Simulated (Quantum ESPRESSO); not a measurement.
## Worked example: self-consistent single point of Mg14CuNi (Amm2, 16 atoms in the cell) in Quantum ESPRESSO

Computed with PBEsol, SSSP 1.1.2 efficiency (PBE) pseudopotentials (plane waves; Quantum ESPRESSO 7.5).

The input file:

```fortran
&CONTROL
  calculation = 'scf'
  prefix = 'scf'
  outdir = './out'
  pseudo_dir = './'
  tprnfor = .true.
  tstress = .true.
/
&SYSTEM
  ibrav = 0
  nat = 16
  ntyp = 3
  ecutwfc = 50
  ecutrho = 400
  occupations = 'smearing'
  smearing = 'cold'
  degauss = 0.0073499
  input_dft = 'pbesol'
/
&ELECTRONS
  conv_thr = 1.0d-10
  mixing_beta = 0.4
/
ATOMIC_SPECIES
Mg    24.3050  Mg.pbe-n-kjpaw_psl.0.3.0.UPF
Cu    63.5460  Cu_pbe_v1.2.uspp.F.UPF
Ni    58.6934  ni_pbe_v1.4.uspp.F.UPF
ATOMIC_POSITIONS {crystal}
Mg    0.000000000    0.162000000    0.162000000
Mg    0.000000000    0.662030000    0.662030000
Mg    0.500000000    0.136060000    0.638360000
Mg    0.500000000    0.638360000    0.136060000
Mg    0.000000000    0.167330000    0.670010000
Mg    0.000000000    0.670010000    0.167330000
Mg    0.287080000    0.346250000    0.839490000
Mg    0.712920000    0.839490000    0.346250000
Mg    0.712920000    0.346250000    0.839490000
Mg    0.287080000    0.839490000    0.346250000
Mg    0.249090000    0.333770000    0.333770000
Mg    0.750910000    0.333770000    0.333770000
Mg    0.252990000    0.831850000    0.831850000
Mg    0.747010000    0.831850000    0.831850000
Cu    0.500000000    0.179930000    0.179930000
Ni    0.500000000    0.681580000    0.681580000
K_POINTS {automatic}
3 5 5  1 1 1
CELL_PARAMETERS {angstrom}
   9.462314000     0.000000000     0.000000000
   0.000000000     3.143266000     5.319009000
   0.000000000    -3.143266000     5.319009000
```

Log, with long lists cut:

```
     file Mg.pbe-n-kjpaw_psl.0.3.0.UPF: wavefunction(s)  3S renormalized

     Message from routine setup:
     using ibrav=0 with symmetry is DISCOURAGED, use correct ibrav instead
     G-vector sticks info
     --------------------
     sticks:   dense  smooth     PW     G-vecs:    dense   smooth      PW
     Sum        6639    3329    937               288327   101939   15385

     bravais-lattice index     =            0
     lattice parameter (alat)  =      17.8812  a.u.
     unit-cell volume          =    2135.1865 (a.u.)^3
     number of atoms/cell      =           16
     number of atomic types    =            3
     number of electrons       =        65.00
     number of Kohn-Sham states=           40
     kinetic-energy cutoff     =      50.0000  Ry
     charge density cutoff     =     400.0000  Ry
     scf convergence threshold =      1.0E-10
     mixing beta               =       0.4000
     number of iterations used =            8  plain     mixing
     Exchange-correlation= PBESOL
                           (   1   4  10   8   0   0   0)

     crystal axes: (cart. coord. in units of alat)
               a(1) = (   1.000000   0.000000   0.000000 )
               a(2) = (   0.000000   0.332188   0.562126 )
               a(3) = (   0.000000  -0.332188   0.562126 )

     reciprocal axes: (cart. coord. in units 2 pi/alat)
               b(1) = (  1.000000  0.000000 -0.000000 )
               b(2) = ( -0.000000  1.505172  0.889481 )
               b(3) = (  0.000000 -1.505172  0.889481 )

     ./Mg.pbe-n-kjpaw_psl.0.3.0.UPF
     Pseudo is Projector augmented-wave + core cor, Zval =  2.0
     Shape of augmentation charge: PSQ
     Using radial grid of 1129 points,  4 beta functions with:
     Q(r) pseudized with 0 coefficients

     ./Cu_pbe_v1.2.uspp.F.UPF
     Pseudo is Ultrasoft + core correction, Zval = 19.0
     Using radial grid of  867 points,  6 beta functions with:
   [... lines left out ...]
         9        Mg     tau(   9) = (   0.7129200  -0.1638483   0.6665348  )
        10        Mg     tau(  10) = (   0.2870800   0.1638483   0.6665348  )
        11        Mg     tau(  11) = (   0.2490900   0.0000000   0.3752413  )
        12        Mg     tau(  12) = (   0.7509100   0.0000000   0.3752413  )
        13        Mg     tau(  13) = (   0.2529900   0.0000000   0.9352084  )
        14        Mg     tau(  14) = (   0.7470100   0.0000000   0.9352084  )
        15        Cu     tau(  15) = (   0.5000000   0.0000000   0.2022865  )
        16        Ni     tau(  16) = (   0.5000000   0.0000000   0.7662671  )

     number of k points=    18  Marzari-Vanderbilt smearing, width (Ry)=  0.0073
                       cart. coord. in units 2pi/alat
        k(    1) = (   0.1666667   0.0000000   0.1778962), wk =   0.1066667
        k(    2) = (   0.1666667  -0.3010345   0.3557924), wk =   0.2133333
        k(    3) = (   0.1666667   0.9031034  -0.3557924), wk =   0.2133333
   [... 15 lines left out ...]

     Dense  grid:   288327 G-vectors     FFT dimensions: ( 120,  75,  75)

     Smooth grid:   101939 G-vectors     FFT dimensions: (  81,  54,  54)

     Initial potential from superposition of free atoms

     starting charge      61.9871, renormalised to      65.0000
     Self-consistent Calculation

     iteration #  1     ecut=    50.00 Ry     beta= 0.40
     Davidson diagonalization with overlap
     ethr =  1.00E-02,  avg # of iterations =  3.1

     total energy              =   -1188.63357917 Ry
     estimated scf accuracy    <      32.91425852 Ry

     iteration #  2     ecut=    50.00 Ry     beta= 0.40
     Davidson diagonalization with overlap
     ethr =  1.00E-02,  avg # of iterations =  4.0

     total energy              =   -1203.21667933 Ry
     estimated scf accuracy    <      40.33237263 Ry

     iteration #  3     ecut=    50.00 Ry     beta= 0.40
     Davidson diagonalization with overlap
     ethr =  1.00E-02,  avg # of iterations =  2.6

     total energy              =   -1204.67743921 Ry
     estimated scf accuracy    <       9.18334279 Ry

   [... 36 blocks of this kind left out ...]

     iteration # 40     ecut=    50.00 Ry     beta= 0.40
     Davidson diagonalization with overlap
     ethr =  8.91E-13,  avg # of iterations = 12.9

     total energy              =   -1204.80958875 Ry
     estimated scf accuracy    <          4.6E-10 Ry

     iteration # 41     ecut=    50.00 Ry     beta= 0.40
     Davidson diagonalization with overlap
     ethr =  7.10E-13,  avg # of iterations =  2.7
     End of self-consistent calculation

          k = 0.1667 0.0000 0.1779 ( 12726 PWs)   bands (ev):

  -107.7746 -97.5923 -65.2030 -65.1791 -65.1366 -58.0431 -58.0316 -58.0110
    -2.3939  -1.2449  -0.1518   1.4770   1.5594   1.6016   1.7270   1.7628
     2.0521   2.2007   2.3379   2.7799   2.8656   3.0527   3.1287   3.2185
     3.2635   3.4212   3.5287   3.5477   3.8780   3.9224   3.9797   4.0746
     4.1309   4.2734   4.8829   5.2584   5.2655   5.5291   5.7512   5.7929

          k = 0.1667-0.3010 0.3558 ( 12732 PWs)   bands (ev):

  -107.7746 -97.5923 -65.2030 -65.1791 -65.1366 -58.0431 -58.0316 -58.0110
    -2.0830  -0.9414   0.1354   0.3927   1.0100   1.3748   1.6766   1.7233
     1.8208   1.8848   1.9833   2.2882   2.5715   2.7344   2.9851   3.1049
     3.2914   3.4836   3.5670   3.6379   3.7891   3.9348   4.0379   4.3833
     5.2400   5.2539   5.4138   5.8002   5.8270   6.1732   6.4114   6.7257

   [... 16 blocks of this kind left out ...]

     the Fermi energy is     4.8613 ev

!    total energy              =   -1204.80958875 Ry
     estimated scf accuracy    <          2.5E-11 Ry
     smearing contrib. (-TS)   =       0.00041719 Ry
     internal energy E=F+TS    =   -1204.81000594 Ry

     The total energy is F=E-TS. E is the sum of the following terms:
     one-electron contribution =   -1024.27318418 Ry
     hartree contribution      =     530.48003071 Ry
     xc contribution           =     -96.04334509 Ry
     ewald contribution        =    -188.60645629 Ry
     one-center paw contrib.   =    -426.36705108 Ry

     convergence has been achieved in  41 iterations

     Forces acting on atoms (cartesian axes, Ry/au):

     atom    1 type  1   force =     0.00000000    0.00000000   -0.00119256
     atom    2 type  1   force =     0.00000000    0.00000000   -0.00117909
     atom    3 type  1   force =     0.00000000   -0.00028889    0.00163071
     atom    4 type  1   force =     0.00000000    0.00028889    0.00163071
     atom    5 type  1   force =     0.00000000    0.00003846    0.00233875
     atom    6 type  1   force =     0.00000000   -0.00003846    0.00233875
     atom    7 type  1   force =     0.00170474   -0.00048184   -0.00087322
     atom    8 type  1   force =    -0.00170474    0.00048184   -0.00087322
     atom    9 type  1   force =    -0.00170474   -0.00048184   -0.00087322
     atom   10 type  1   force =     0.00170474    0.00048184   -0.00087322
     atom   11 type  1   force =     0.00067807    0.00000000    0.00014065
     atom   12 type  1   force =    -0.00067807   -0.00000000    0.00014065
     atom   13 type  1   force =    -0.00086358    0.00000000    0.00070926
     atom   14 type  1   force =     0.00086358   -0.00000000    0.00070926
     atom   15 type  2   force =     0.00000000    0.00000000   -0.00333508
     atom   16 type  3   force =     0.00000000    0.00000000   -0.00043912

     Total force =     0.007044     Total SCF correction =     0.000002

          total   stress  (Ry/bohr**3)                   (kbar)     P=       14.19
   0.00016576   0.00000000   0.00000000           24.38        0.00        0.00
   0.00000000   0.00001472   0.00000000            0.00        2.17        0.00
   0.00000000   0.00000000   0.00010885            0.00        0.00       16.01

   JOB DONE.
```

The run converged in 41 iterations.

The starting cell comes from a database of computed structures (which also holds hypothetical and non-ambient phases and stackings), without a prior relaxation at this level. Its lattice was rescaled by a random factor within 2.5 % of one. Spin polarisation is off.

Cost on one core of a shared machine: roughly 20 min.
